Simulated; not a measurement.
Levels about the gap of amorphous Si24O48C (73 atoms in a cell of 1119 Å³, 2.16 g/cm³; zone centre alone, so wide bands show as single levels with stretches between that a denser mesh fills), at the geometry that PBE relaxed, where it gives 0.0 GPa on a denser mesh. The participation number counts the atoms over which a state spreads; weights are charges in smoothed Voronoi cells. The levels come from a single point, so bond lengths are those of that geometry. Method of the levels: PBE, scalar-relativistic without spin-orbit coupling. Sampling: the zone centre alone; Fermi-Dirac width 0.02 eV; no spin polarisation. At PBE the levels at the filled edge of the gap are localised (band-tail or defect states), and the nearest spread-out levels lie 5.6 eV apart at the zone centre.

A CHGNet melt-quench gave the starting glass, which DFT then relaxed. O atoms were pushed apart under 1.9 Å during the dynamics, to hinder bonds among them. The hot cell started wider than the set density and was brought back towards it in steps. It is the lowest in DFT energy of 2 quenches. It is a model cell: composition and starting density were chosen by hand, and all elements were melted together. No dispersion term was used. Its density started from a set value of 2.20 and ended at 2.16 g/cm³. The simulated quench (nominally 400 K/ps over its main leg) is rapid and tends to freeze in more defects than a deposited or slowly cooled glass has. One small periodic cell is one sample of the glass; other quenches scatter about these values. The volume was free in the relaxation, at fixed shape. Stress components on the final sampling reach 1.5 GPa.

| E - E(highest filled), eV | filling | participation number | largest on | weight O | weight Si | weight C |
|---|---|---|---|---|---|---|
| -2.44 | filled | 25.7 | O, 2 neighbours | 0.96 | 0.04 | 0.00 |
| -2.41 | filled | 21.0 | O, 2 neighbours | 0.97 | 0.03 | 0.00 |
| -2.36 | filled | 26.9 | O, 2 neighbours | 0.96 | 0.04 | 0.00 |
| -2.32 | filled | 20.1 | O, 2 neighbours | 0.96 | 0.04 | 0.00 |
| -2.24 | filled | 3.2 | O, 1 neighbours | 0.95 | 0.03 | 0.02 |
| -0.41 | filled | 3.6 | Si, 2 neighbours | 0.42 | 0.58 | 0.00 |
| 0.00 | filled | 3.3 | Si, 2 neighbours | 0.40 | 0.60 | 0.00 |
| 3.31 | empty | 10.8 | Si, 2 neighbours | 0.52 | 0.48 | 0.00 |
| 3.46 | empty | 16.7 | Si, 2 neighbours | 0.59 | 0.40 | 0.01 |
| 3.84 | empty | 4.6 | C, 3 neighbours | 0.48 | 0.13 | 0.40 |
| 3.93 | empty | 4.3 | Si, 2 neighbours | 0.41 | 0.52 | 0.07 |
| 4.73 | empty | 43.4 | Si, 4 neighbours | 0.61 | 0.39 | 0.01 |
| 4.83 | empty | 35.3 | O, 2 neighbours | 0.63 | 0.37 | 0.01 |
| 4.88 | empty | 44.1 | Si, 2 neighbours | 0.68 | 0.31 | 0.00 |

Most localised among these is the filled level at -2.24 eV, on a O atom, which has 1 neighbours (C 1.23 Å).
